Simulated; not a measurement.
Unnamed-code run on BaN2 (C2/c, 6 atoms in the cell): self-consistent single point.

Level of theory: LDA (PW92), PAW files made with PBE (plane waves; the unnamed code).

```xyz
6
Lattice="3.6085 -2.2401 0.0000 3.6085 2.2401 0.0000 -1.9180 0.0000 7.1033" Properties=species:S:1:pos:R:3 pbc="T T T"
Ba     2.1701     1.3258     5.3275
Ba     3.1290    -1.3258     1.7758
N      1.0976    -0.6584     3.8727
N      4.2015     0.6584     3.2306
N      3.2425    -0.6584     6.7823
N      2.0566     0.6584     0.3211
```

Reference input (self-consistent single point, DFT, PBEsol, plane waves, PAW files made with PBE): basis.ecutwfc = 420 eV; kpoints.mp_grid.grid = 6 6 4; hamiltonian.xc = pbesol; hamiltonian.pseudopotentials = {kind: paw} (an earlier, softer set of the program's PAW files); scf.occupations.method = fermi_dirac; scf.occupations.width = 0.1 eV. This run's input differs from it in these lines:

Unnamed-code input:
```diff
@@ -17,3 +17,3 @@
 hamiltonian:
-  xc: pbesol
+  xc: lda
   pseudopotentials: { paw: { folder: ./paw }, kind: paw }
```

Output, abridged:

```
SCF iter   1: F=—  HF=-13060.954300 eV  |F-HF|=—  |Δ(HF+E_count)|=         —  Δρ=6.70e-2  dr2=7.14e0  ethr=3.10e-3  ⟨swp⟩=8.0  Hψ=7175  notcnv=0
all-band conjugate gradients solve this SCF's bands
preconditioner: auto → Kerker (q_TF=auto, 2.289 Å⁻¹)
SCF iter   2: F=—  HF=-13059.356327 eV  |F-HF|=—  |Δ(HF+E_count)|=    1.60e0  Δρ=2.89e-2  dr2=1.58e0  ethr=3.10e-3  ⟨swp⟩=3.2  Hψ=2570  notcnv=0
   [... lines left out ...]
SCF iter   5: F=—  HF=-13058.791528 eV  |F-HF|=—  |Δ(HF+E_count)|=   2.67e-4  Δρ=4.27e-4  dr2=3.03e-4  ethr=1.71e-5  ⟨swp⟩=2.6  Hψ=2002  notcnv=0
SCF iter   6: F=—  HF=-13058.791565 eV  |F-HF|=—  |Δ(HF+E_count)|=   3.78e-5  Δρ=9.35e-5  dr2=1.19e-5  ethr=7.58e-7  ⟨swp⟩=2.0  Hψ=1457  notcnv=0
SCF iter   7: F=—  HF=-13058.791570 eV  |F-HF|=—  |Δ(HF+E_count)|=   4.58e-6  Δρ=1.63e-5  dr2=3.03e-7  ethr=2.97e-8  ⟨swp⟩=2.3  Hψ=1849  notcnv=0
SCF iter   8: F=-13058.791570 eV  HF=-13058.791570 eV  |F-HF|=3.93e-9  |Δ(HF+E_count)|=   1.31e-7  Δρ=3.38e-6  dr2=1.47e-8  ethr=2.50e-10  ⟨swp⟩=7.3  Hψ=6125  notcnv=0
SCF 1 converged in 8 iterations: F = -13058.791570 eV  dr2 = 1.47e-8
Free energy (F): -13058.791570 eV
Internal energy: -13058.679340 eV  (E = F + TS)
E sigma→0 (E₀):  -13058.735455 eV
Entropy (-TS):   -0.112230 eV (-18.705 meV/atom)
Fermi energy:    8.712031 eV
--- Forces (eV/Å), atoms counted from 1 ---
  atom   1  Ba    -0.00000000    -0.28561294     0.00000000
  atom   2  Ba     0.00000000     0.28561294    -0.00000000
  atom   3  N     -0.47135812    -0.81410180    -0.55097388
  atom   4  N      0.47135812     0.81410180     0.55097388
  atom   5  N      0.47135812    -0.81410180     0.55097388
  atom   6  N     -0.47135812     0.81410180    -0.55097388
--- Stress (GPa, compression-positive) ---
       -6.460111       0.000000      -1.045509
        0.000000      -8.793142       0.000000
       -1.045509       0.000000      -6.938342
  P = ⅓ Tr σ = -7.3972 GPa (-73.972 kbar)
  The stress holds the Pulay correction. Without it, at fixed plane waves, as pw.x and ABINIT print it: P = -7.6621 GPa
```

The run converged in 8 iterations. Against the reference run the pressure goes from -4.76 to -7.40 GPa and the largest force goes from 0.567 to 1.090 eV/Å.

The starting cell comes from a database of computed structures (which also holds hypothetical and non-ambient phases and stackings), without a prior relaxation at this level. Its lattice was rescaled by a random factor within 2.5 % of one. With a pressure of about -7 GPa the cell is away from its equilibrium volume at this level. Forces in this geometry exceed 1 eV/Å. The unnamed code's pressure includes its estimate of the finite-basis (Pulay) stress. The run gives no clean gap (levels at the Fermi energy touch, overlap or are partly filled at this smearing), which alone does not show that the compound is a metal.
